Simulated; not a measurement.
Starting geometry of a relaxation of a model of amorphous Al₃₀O₄₂, as a machine-learned potential (CHGNet) left it. It is a model cell: composition and starting density were chosen by hand, and all elements were melted together. Formal charges leave 6 electrons over.

```yaml
crystal:
  lattice:
    - [9.20785, 0.00000, 0.00000]
    - [0.00000, 9.20785, 0.00000]
    - [0.00000, 0.00000, 9.20785]
  atoms:
    - { symbol: Al, position: [0.11319, 0.01863, 0.15368] }
    - { symbol: Al, position: [0.38335, 0.58550, 0.11267] }
    - { symbol: Al, position: [0.81145, 0.43542, 0.57051] }
    - { symbol: Al, position: [0.52946, 0.78313, 0.91094] }
    - { symbol: Al, position: [0.19205, 0.25301, 0.64081] }
    - { symbol: Al, position: [0.74130, 0.48482, 0.23874] }
    - { symbol: Al, position: [0.58092, 0.20614, 0.75690] }
    - { symbol: Al, position: [0.07745, 0.73267, 0.96650] }
    - { symbol: Al, position: [0.32389, 0.75115, 0.72000] }
    - { symbol: Al, position: [0.61316, 0.25951, 0.42248] }
    - { symbol: Al, position: [0.80617, 0.98585, 0.82357] }
    - { symbol: Al, position: [0.26623, 0.84390, 0.41540] }
    - { symbol: Al, position: [0.84826, 0.20931, 0.09782] }
    - { symbol: Al, position: [0.05565, 0.53751, 0.70952] }
    - { symbol: Al, position: [0.09941, 0.00270, 0.68628] }
    - { symbol: Al, position: [0.69866, 0.88983, 0.43023] }
    - { symbol: Al, position: [0.73928, 0.74830, 0.09889] }
    - { symbol: Al, position: [0.33410, 0.04212, 0.95516] }
    - { symbol: Al, position: [0.54368, 0.25287, 0.03854] }
    - { symbol: Al, position: [0.45637, 0.03024, 0.29521] }
    - { symbol: Al, position: [0.03811, 0.23609, 0.86188] }
    - { symbol: Al, position: [0.51326, 0.50789, 0.68832] }
    - { symbol: Al, position: [0.30859, 0.28202, 0.20666] }
    - { symbol: Al, position: [0.24693, 0.53070, 0.42140] }
    - { symbol: Al, position: [0.81884, 0.71484, 0.68937] }
    - { symbol: Al, position: [0.54300, 0.66246, 0.41961] }
    - { symbol: Al, position: [0.06195, 0.47250, 0.15556] }
    - { symbol: Al, position: [0.91874, 0.10641, 0.41972] }
    - { symbol: Al, position: [0.95274, 0.73102, 0.32383] }
    - { symbol: Al, position: [0.80548, 0.46606, 0.89582] }
    - { symbol: O, position: [0.95512, 0.36480, 0.02866] }
    - { symbol: O, position: [0.69530, 0.29441, 0.19139] }
    - { symbol: O, position: [0.16976, 0.90612, 0.00602] }
    - { symbol: O, position: [0.50626, 0.73441, 0.09014] }
    - { symbol: O, position: [0.17019, 0.44215, 0.57548] }
    - { symbol: O, position: [0.43514, 0.19153, 0.87513] }
    - { symbol: O, position: [0.40254, 0.61815, 0.56516] }
    - { symbol: O, position: [0.70571, 0.53349, 0.72245] }
    - { symbol: O, position: [0.07261, 0.12670, 0.52619] }
    - { symbol: O, position: [0.71226, 0.84215, 0.92529] }
    - { symbol: O, position: [0.43016, 0.22559, 0.34472] }
    - { symbol: O, position: [0.48350, 0.06876, 0.10533] }
    - { symbol: O, position: [0.63951, 0.06324, 0.37792] }
    - { symbol: O, position: [0.70908, 0.73127, 0.29566] }
    - { symbol: O, position: [0.21257, 0.17066, 0.07713] }
    - { symbol: O, position: [0.17795, 0.39525, 0.28710] }
    - { symbol: O, position: [0.16803, 0.67221, 0.79421] }
    - { symbol: O, position: [0.96147, 0.12137, 0.22931] }
    - { symbol: O, position: [0.46513, 0.85162, 0.39141] }
    - { symbol: O, position: [0.41945, 0.39375, 0.09018] }
    - { symbol: O, position: [0.65833, 0.48098, 0.41826] }
    - { symbol: O, position: [0.23211, 0.87667, 0.59831] }
    - { symbol: O, position: [0.68299, 0.06084, 0.70550] }
    - { symbol: O, position: [0.40338, 0.89809, 0.83349] }
    - { symbol: O, position: [0.92123, 0.62962, 0.85958] }
    - { symbol: O, position: [0.72796, 0.55673, 0.05912] }
    - { symbol: O, position: [0.25028, 0.98731, 0.29110] }
    - { symbol: O, position: [0.54619, 0.32601, 0.61115] }
    - { symbol: O, position: [0.66590, 0.76222, 0.56943] }
    - { symbol: O, position: [0.89209, 0.90678, 0.40978] }
    - { symbol: O, position: [0.40147, 0.57911, 0.30622] }
    - { symbol: O, position: [0.90008, 0.10461, 0.94378] }
    - { symbol: O, position: [0.14328, 0.70033, 0.37642] }
    - { symbol: O, position: [0.81180, 0.26397, 0.47490] }
    - { symbol: O, position: [0.45326, 0.62569, 0.82997] }
    - { symbol: O, position: [0.93900, 0.78234, 0.12596] }
    - { symbol: O, position: [0.92436, 0.53504, 0.27567] }
    - { symbol: O, position: [0.67939, 0.30643, 0.90616] }
    - { symbol: O, position: [0.92642, 0.88314, 0.71342] }
    - { symbol: O, position: [0.92423, 0.37428, 0.74503] }
    - { symbol: O, position: [0.92453, 0.60006, 0.56734] }
    - { symbol: O, position: [0.18492, 0.60016, 0.07567] }
```

These are PBE, scalar-relativistic without spin-orbit coupling (plane waves to 420 eV, PAW) values and carry that method's errors. Sampling: the zone centre alone; Fermi-Dirac width 0.02 eV; no spin polarisation. The cell may change its volume, not its shape.

Cut-offs for bonds: Al-Al 2.66 Å, Al-O 2.28 Å, O-O 1.58 Å. Two cations that share two anions don't count as bonded, nor two that share one unless they lie closer than Al-Al 2.59 Å.

Problem. What does the relaxation do?

Solution. The energy falls by 35 meV/atom in 32 steps, and the largest force component goes from 1.81 to 0.017 eV/Å. The calculation finished and met its thresholds. The volume changes by -0.7 %, to 775.2 Å³ (the energy change holds a step of up to some meV/atom where a fresh plane-wave basis is taken at the new cell). Stress components of up to 3.9 GPa stay. Mean coordination at one set of cut-offs (metal atoms count anions alone where O, N, F or Cl are present): Al 4.43 to 4.50, O 3.17 to 3.21.

Problem. Which 6 atoms move most, and how (Å, apart from the cell's own change and a common shift)?

Solution. 
| atom | dx | dy | dz |
|---|---|---|---|
| Al16 | 0.37 | 0.64 | 0.92 |
| Al18 | -0.39 | -0.13 | -0.52 |
| Al1 | -0.50 | -0.20 | -0.29 |
| O65 | -0.08 | -0.37 | 0.47 |
| O57 | -0.54 | 0.16 | -0.14 |
| O58 | 0.56 | -0.04 | 0.09 |
